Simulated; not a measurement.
# Response to strain in TaAs

The reference is TaAs (space group I4_1md, No. 109; a = 3.463 Å, c = 11.733 Å; relaxed with 0.1 eV smearing). Axes: x, y, z lie along a, b, c of the conventional cell.

Strains are applied to the cell and any free atomic positions relax; under stress the whole cell relaxes.

Method: PBE, PAW, cutoff 420 eV, no SOC.

Notes on the quantities. energy relative to the base: free energy F; pressure: mean of the normal stresses, compression positive.

```csv
case,energy relative to the base,space group,volume per atom,pressure
base,0 meV/atom,I4_1md (No. 109),17.59 Å³,0.0 GPa
uniaxial strain ε_yy = −1.40 %,+3.2 meV/atom,Imm2 (No. 44),17.34 Å³,2.7 GPa
"uniaxial stress, 5 GPa tension along z",+8.5 meV/atom,I4_1md (No. 109),17.84 Å³,–
tensor shear ε_xz = +1.59 %,+5.2 meV/atom,Cm (No. 8),17.59 Å³,0.1 GPa
tensor shear ε_xz = +0.89 %,+1.6 meV/atom,Cm (No. 8),17.59 Å³,0.0 GPa
```

Beyond what the load breaks, stability against distortions was not tested. All final runs are without spin polarisation.
